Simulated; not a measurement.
**(GaSb)15/(CuI)5 zinc blende (110) superlattice on InP**

A (110) superlattice of 15 layers of GaSb and 5 of CuI (both in the zinc blende type), in-plane lattice that of InP; the cell holds Ga15Sb15Cu5I5.

The numbers are results of PBE (plane waves to 420 eV, PAW), not measurements. Spin–orbit coupling is left out; with elements this heavy it can move edges by tenths of an eV. Its k-point mesh 7×5×1, Fermi–Dirac width 0.01 eV.

| Quantity | Result |
|---|---|
| period | 44.90 Å |
| in-plane lattice vector | 4.215 Å |
| strain of bulk GaSb held on this lattice, in plane and along the normal | -4.09 and -4.17 %, then +2.89 % |
| strain of bulk CuI held on this lattice, in plane and along the normal | -1.96 and -2.04 %, then +1.73 % |
| PBE gap of the superlattice over the mesh and listed points off it | closed, bands overlapping by 0.1 eV, a closing that PBE's small gaps can cause |

```yaml
crystal:
  lattice:
    - [4.21475, 0.00000, 0.00000]
    - [0.00000, 5.95575, 0.00000]
    - [0.00000, 0.00000, 44.89943]
  atoms:
    - { symbol: Ga, position: [0.00000, 0.01751, 0.00661] }
    - { symbol: Sb, position: [0.50000, 0.26762, 0.99852] }
    - { symbol: Ga, position: [0.50000, 0.47448, 0.05095] }
    - { symbol: Sb, position: [0.00000, 0.73776, 0.05253] }
    - { symbol: Ga, position: [0.00000, 0.98159, 0.10238] }
    - { symbol: Sb, position: [0.50000, 0.24310, 0.10193] }
    - { symbol: Ga, position: [0.50000, 0.48147, 0.15228] }
    - { symbol: Sb, position: [0.00000, 0.74251, 0.15254] }
    - { symbol: Ga, position: [0.00000, 0.98165, 0.20271] }
    - { symbol: Sb, position: [0.50000, 0.24267, 0.20256] }
    - { symbol: Ga, position: [0.50000, 0.48151, 0.25281] }
    - { symbol: Sb, position: [0.00000, 0.74254, 0.25289] }
    - { symbol: Ga, position: [0.00000, 0.98165, 0.30308] }
    - { symbol: Sb, position: [0.50000, 0.24267, 0.30305] }
    - { symbol: Ga, position: [0.50000, 0.48163, 0.35328] }
    - { symbol: Sb, position: [0.00000, 0.74264, 0.35328] }
    - { symbol: Ga, position: [0.00000, 0.98165, 0.40348] }
    - { symbol: Sb, position: [0.50000, 0.24267, 0.40351] }
    - { symbol: Ga, position: [0.50000, 0.48151, 0.45376] }
    - { symbol: Sb, position: [0.00000, 0.74254, 0.45368] }
    - { symbol: Ga, position: [0.00000, 0.98165, 0.50386] }
    - { symbol: Sb, position: [0.50000, 0.24267, 0.50401] }
    - { symbol: Ga, position: [0.50000, 0.48147, 0.55428] }
    - { symbol: Sb, position: [0.00000, 0.74251, 0.55403] }
    - { symbol: Ga, position: [0.00000, 0.98159, 0.60418] }
    - { symbol: Sb, position: [0.50000, 0.24310, 0.60464] }
    - { symbol: Ga, position: [0.50000, 0.47448, 0.65562] }
    - { symbol: Sb, position: [0.00000, 0.73776, 0.65403] }
    - { symbol: Ga, position: [0.00000, 0.01751, 0.69996] }
    - { symbol: Sb, position: [0.50000, 0.26762, 0.70805] }
    - { symbol: Cu, position: [0.50000, 0.51366, 0.75347] }
    - { symbol: I, position: [0.00000, 0.77861, 0.75661] }
    - { symbol: Cu, position: [0.00000, 0.03071, 0.80455] }
    - { symbol: I, position: [0.50000, 0.28822, 0.80459] }
    - { symbol: Cu, position: [0.50000, 0.52837, 0.85328] }
    - { symbol: I, position: [0.00000, 0.78750, 0.85328] }
    - { symbol: Cu, position: [0.00000, 0.03071, 0.90202] }
    - { symbol: I, position: [0.50000, 0.28822, 0.90198] }
    - { symbol: Cu, position: [0.50000, 0.51366, 0.95310] }
    - { symbol: I, position: [0.00000, 0.77861, 0.94995] }
```
